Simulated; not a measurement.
Effect of tensor shear ε_xy = +1.43 % on PbTe

Take PbTe in the rock salt structure (space group Fm-3m, No. 225; a = 6.5695 Å) as the base. Axes: x, y, z lie along the cube axes.

Modification: tensor shear ε_xy = +1.43 % (engineering shear γ = 0.0286), atoms relaxed at fixed cell.

Level of theory: DFT with PBE, PAW potentials and a 420 eV plane-wave cutoff, without spin-orbit coupling. k-mesh 9×9×9 (Γ-centred); smearing 0.05 eV (Fermi–Dirac).

| quantity | base | changed | shift |
|---|---|---|---|
| space group | Fm-3m (No. 225) | Immm (No. 71) | – |
| shortest interatomic distance | 6.207 bohr | 6.207 bohr | 0.000 bohr |
| energy relative to the base (free energy F) | 0 meV/atom | +1.3 meV/atom | +1.3 meV/atom |
| pressure (mean of the normal stresses, compression positive) | -0.01 GPa | 0.00 GPa | +0.002 GPa |
| band gap | 0.83 eV | 0.69 eV | -0.134 eV |
| gap character | – | indirect, S → R | – |
| smallest direct gap | 0.83 eV | 0.81 eV | -0.02 eV |
| valley order (the lowest conduction-band minima on the path, energy above the VBM, named in the base's zone) | L along ⟨111⟩ 0.83 eV; a point along ⟨110⟩, about 0.5 Å⁻¹ from Γ 1.36 eV; a point along ⟨100⟩, about 0.3 Å⁻¹ from Γ 1.81 eV | L along [1-11] 0.69 eV; L along [111] 0.82 eV; a point along [1-10], about 0.5 Å⁻¹ from Γ 1.20 eV; a point along [110], about 0.6 Å⁻¹ from Γ 1.41 eV | – |
| stress (xx, yy, zz, yz, xz, xy; compression positive) | – | (0.00, 0.00, -0.01, 0.00, 0.00, -0.41) GPa | – |

Final structure:

```yaml
crystal:
  lattice:
    - [0.04697, 3.28473, 3.28473]
    - [3.28473, 0.04697, 3.28473]
    - [3.33170, 3.33170, 0.00000]
  atoms:
    - { symbol: Te, position: [0.50000, 0.50000, 0.50000] }
    - { symbol: Pb, position: [0.00000, 0.00000, 0.00000] }
```

Cost of the whole job for the changed cell (relaxation, final SCF and bands): very roughly 30 core-seconds.

With Pb and Te present, leaving out spin-orbit coupling can change the band edges. The cells carry an imposed strain or load. Stability against distortions was not tested. k-point labels follow each cell's own Brillouin zone.
